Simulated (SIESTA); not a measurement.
**A self-consistent single point of Ni₃Sn (P6_3/mmc, 8 atoms in the cell) with SIESTA**

Level of theory: GGA PBEsol, numerical atomic orbitals DZP, PseudoDojo PBEsol standard norm-conserving potentials (rewritten from UPF to PSML) (SIESTA).

This input was run:

```
# files in the folder: Sn.psml Ni.psml (PseudoDojo PBEsol standard)
SystemName  Ni3Sn
SystemLabel Ni3Sn

NumberOfAtoms                8
NumberOfSpecies              2
%block ChemicalSpeciesLabel
  1 50 Sn
  2 28 Ni
%endblock ChemicalSpeciesLabel
LatticeConstant              1.0 Ang
%block LatticeVectors
     5.295000000    0.000000000    0.000000000
    -2.647500000    4.585605000    0.000000000
     0.000000000    0.000000000    4.247000000
%endblock LatticeVectors
AtomicCoordinatesFormat      ScaledCartesian
%block AtomicCoordinatesAndAtomicSpecies
    -0.000002648    3.057071529    1.061750000  1
     2.647502648    1.528533471    3.185250000  1
     2.647500000    3.110782720    1.061750000  2
    -1.370266575    3.848193860    3.185250000  2
     1.277233425    0.737411140    1.061750000  2
    -0.000000000    1.474822280    3.185250000  2
     4.017766575    0.737411140    1.061750000  2
     1.370266575    3.848193860    3.185250000  2
%endblock AtomicCoordinatesAndAtomicSpecies

XC.functional                GGA
XC.authors                   PBEsol
PAO.BasisSize                DZP
PAO.EnergyShift              0.01 Ry
MeshCutoff                   300 Ry
%block kgrid.MonkhorstPack
    5   0   0  0.0
    0   5   0  0.0
    0   0   5  0.0
%endblock kgrid.MonkhorstPack
OccupationFunction           FD
ElectronicTemperature        0.1 eV
Spin                         polarized
%block DM.InitSpin
  1 +0.00
  2 +0.00
  3 +2.00
  4 +2.00
  5 +2.00
  6 +2.00
  7 +2.00
  8 +2.00
%endblock DM.InitSpin

MaxSCFIterations             150
SCF.Mixer.Method             Broyden
SCF.Mixer.Weight             0.1
SCF.Mixer.History            8
SCF.DM.Tolerance             1.0E-05
Diag.ParallelOverK           true
WriteForces                  true
Charge.Mulliken              end
```

Output (repeated stretches shortened):

```
reinit: Reading from file input.fdf

reinit: System Name: Ni3Sn
reinit: System Label: Ni3Sn

NOTE on units for spin output:
{S} is the spin magnetic moment, in units of the Bohr magneton,
assuming a g-factor for the electron spin of exactly 2.
The spin magnetic moment is then numerically equal to the charge inbalance,
in units of electrons, between the spin-up and -down channels.

coor:   Atomic-coordinates input format  =     Cartesian coordinates
coor:                                          (in units of alat)

siesta: Atomic coordinates (Bohr) and species
siesta:     -0.00001   5.77703   2.00642  1        1
siesta:      5.00305   2.88851   6.01925  1        2
siesta:      5.00305   5.87853   2.00642  2        3
siesta:     -2.58943   7.27203   6.01925  2        4
siesta:      2.41362   1.39351   2.00642  2        5
siesta:     -0.00000   2.78701   6.01925  2        6
siesta:      7.59248   1.39351   2.00642  2        7
siesta:      2.58943   7.27203   6.01925  2        8

siesta: System type = bulk

initatomlists: Number of atoms, orbitals, and projectors:      8   150   172

siesta: ******************** Simulation parameters ****************************
redata: Spin configuration                          = collinear
redata: Time-Reversal Symmetry                      = T
redata: Number of Atomic Species                    =        2
redata: Mesh Cutoff                                 =   300.0000 Ry
redata: Net charge of the system                    =     0.0000 |e|
redata: Min. number of SCF Iter                     =        0
redata: Max. number of SCF Iter                     =      150
redata: SCF convergence failure will abort job
redata: SCF mix quantity                            = Hamiltonian
redata: Mix DM or H after convergence               =   F
redata: Recompute H after scf cycle                 =   F
redata: Mix DM in first SCF step                    =   T
redata: No kicks to SCF
   [... lines left out ...]
diag: Used triangular part                          = Lower
diag: Absolute tolerance                            =  0.100E-15
diag: Orthogonalization factor                      =  0.100E-05
diag: Memory factor                                 =  1.0000

superc: Internal auxiliary supercell:     5 x     5 x     5  =     125
superc: Number of atoms, orbitals, and projectors:   1000  18750  21500

                        Single-point calculation

superc: Internal auxiliary supercell:     5 x     5 x     5  =     125
superc: Number of atoms, orbitals, and projectors:   1000  18750  21500

outcell: Unit cell vectors (Ang):
        5.295000    0.000000    0.000000
       -2.647500    4.585605    0.000000
        0.000000    0.000000    4.247000

outcell: Cell vector modules (Ang)   :    5.295000    5.295000    4.247000
outcell: Cell angles (23,13,12) (deg):     90.0000     90.0000    120.0000
outcell: Cell volume (Ang**3)        :    103.1205
new_DM -- step:     1
Initializing Density Matrix...

Attempting to read DM from file... Failed...
DM filled with atomic data (user-defined):

InitMesh: MESH = 48 x 48 x 48 = 110592
InitMesh: Mesh cutoff (required, used) =   300.000   302.825 Ry

stepf: Fermi-Dirac step function
        iscf     Eharris(eV)        E_KS(eV)     FreeEng(eV)     dDmax    Ef(eV) dHmax(eV)
   scf:    1   -31529.202823   -31608.713163   -31608.974311  1.030230 -1.139549 17.424231
     spin moment: {S} , |S| = {        0.0        0.0    6.30722 }     6.30722
   scf:    2   -31651.157877   -31632.647867   -31632.919981  0.215892 -2.225142  9.983770
     spin moment: {S} , |S| = {        0.0        0.0    5.57399 }     5.57399
   scf:    3   -31646.208285   -31643.780216   -31644.033068  0.216054 -3.506298  3.534799
     spin moment: {S} , |S| = {        0.0        0.0    3.70673 }     3.70673
   scf:    4   -31643.268035   -31643.990650   -31644.244539  0.080136 -3.304714  2.573885
     spin moment: {S} , |S| = {        0.0        0.0    3.31893 }     3.31893
   scf:    5   -31641.834113   -31644.017136   -31644.247059  0.086817 -3.946305  2.706320
     spin moment: {S} , |S| = {        0.0        0.0    2.51591 }     2.51591
   scf:    6   -31645.378332   -31644.792714   -31645.018406  0.032216 -3.814504  1.238567
   [... lines left out ...]
   scf:   22   -31645.168694   -31645.168689   -31645.391407  0.000034 -3.792509  0.001121
     spin moment: {S} , |S| = {        0.0        0.0    0.00476 }     0.00476
   scf:   23   -31645.168693   -31645.168691   -31645.391408  0.000035 -3.792505  0.000801
     spin moment: {S} , |S| = {        0.0        0.0    0.00383 }     0.00383
   scf:   24   -31645.168694   -31645.168692   -31645.391409  0.000033 -3.792502  0.000541
     spin moment: {S} , |S| = {        0.0        0.0    0.00274 }     0.00274
   scf:   25   -31645.168694   -31645.168693   -31645.391409  0.000019 -3.792502  0.000371
     spin moment: {S} , |S| = {        0.0        0.0    0.00223 }     0.00223
   scf:   26   -31645.168694   -31645.168694   -31645.391409  0.000012 -3.792502  0.000268
     spin moment: {S} , |S| = {        0.0        0.0    0.00194 }     0.00194
   scf:   27   -31645.168695   -31645.168694   -31645.391409  0.000008 -3.792504  0.000254
     spin moment: {S} , |S| = {        0.0        0.0    0.00172 }     0.00172
SCF Convergence by DM+H criterion
max |DM_out - DM_in|         :     0.0000081275
max |H_out - H_in|      (eV) :     0.0002536594
SCF cycle converged after 27 iterations

Using DM_out to compute the final energy and forces

siesta: E_KS(eV) =           -31645.1687

siesta: E_KS - E_eggbox =    -31645.1687

siesta: Atomic forces (eV/Ang):
     1   -0.000044    0.000026    0.000000
     2    0.000044   -0.000026    0.000000
     3   -0.000230    0.254253   -0.000000
     4   -0.220190    0.127128   -0.000000
     5   -0.220304   -0.126928   -0.000000
     6    0.000230   -0.254254   -0.000000
     7    0.220190   -0.127128   -0.000000
     8    0.220304    0.126928   -0.000000
   Tot   -0.000000    0.000000    0.000000
   Max    0.254254
   Res    0.127127    sqrt( Sum f_i^2 / 3N )
   Max    0.254254    constrained

Stress tensor Voigt[x,y,z,yz,xz,xy] (kbar):       63.72       64.57       74.41        0.00        0.00        0.73
(Free)E + p*V (eV/cell)   -31649.7404
Target enthalpy (eV/cell)   -31645.3914

siesta: Program's energy decomposition (eV):
siesta: Ebs     =     -4621.453779
siesta: Eions   =     38345.709111
siesta: Ena     =      2193.127622
siesta: Ekin    =     15497.862040
siesta: Enl     =     -6488.991541
siesta: Eso     =         0.000000
siesta: Edftu   =         0.000000
siesta: DEna    =       158.963969
siesta: DUscf   =         4.005273
siesta: DUext   =         0.000000
siesta: Ex      =     -4393.217491
siesta: Ec      =      -271.209454
siesta: Exc     =     -4664.426946
siesta: Eharris =    -31645.168695
siesta: Etot    =    -31645.168694
siesta: FreeEng =    -31645.391409

siesta: Atomic forces (eV/Ang):
siesta:      1   -0.000044    0.000026    0.000000
siesta:      2    0.000044   -0.000026    0.000000
siesta:      3   -0.000230    0.254253   -0.000000
siesta:      4   -0.220190    0.127128   -0.000000
siesta:      5   -0.220304   -0.126928   -0.000000
siesta:      6    0.000230   -0.254254   -0.000000
siesta:      7    0.220190   -0.127128   -0.000000
siesta:      8    0.220304    0.126928   -0.000000
siesta: ----------------------------------------
   [... lines left out ...]
siesta: Cell volume =        103.120466 Ang**3
siesta:         -67.56938205        -80.06467750  kBar
   [... lines left out ...]
              0.149   0.916   0.924   0.889   0.939   0.904  -0.068  -0.064

             -0.063  -0.069  -0.062
   5  8.750   0.954   0.172  -0.064   1.004   1.006   1.006   0.140   0.138
              0.149   0.916   0.924   0.889   0.939   0.904  -0.068  -0.064

             -0.063  -0.069  -0.062
   6  8.750   0.954   0.172  -0.064   1.006   1.006   1.004   0.153   0.138
              0.135   0.897   0.947   0.889   0.917   0.922  -0.058  -0.071

             -0.063  -0.062  -0.071
   7  8.750   0.954   0.172  -0.064   1.004   1.006   1.006   0.140   0.138
              0.149   0.916   0.924   0.889   0.939   0.904  -0.068  -0.064

             -0.063  -0.069  -0.062
   8  8.750   0.954   0.172  -0.064   1.004   1.006   1.006   0.140   0.138
              0.149   0.916   0.924   0.889   0.939   0.904  -0.068  -0.064

             -0.063  -0.069  -0.062

mulliken: Qtot =       67.999

Mulliken Atomic Populations:
Atom #   charge [q] valence [e]      Sz [e]  Species
     1    -1.496329   15.496329   -0.000049  Sn
     2    -1.496329   15.496329   -0.000049  Sn
     3     0.498797   17.501203    0.000303  Ni
     4     0.498735   17.501265    0.000304  Ni
     5     0.498796   17.501204    0.000303  Ni
     6     0.498797   17.501203    0.000303  Ni
     7     0.498735   17.501265    0.000304  Ni
     8     0.498797   17.501203    0.000303  Ni
 Total     0.000000                0.001723
```

The run converged in 27 iterations.

The starting cell comes from a database of published, mostly measured structures (it also holds non-ambient and calculated ones), without a prior relaxation at this level. The starting moments vanished: the run ended non-magnetic, which need not be the lowest state. Values carry the incompleteness of an atom-centred basis. With a pressure of about -7 GPa the cell is away from its equilibrium volume at this level.

Cost on one core of a shared machine: roughly 4 min.
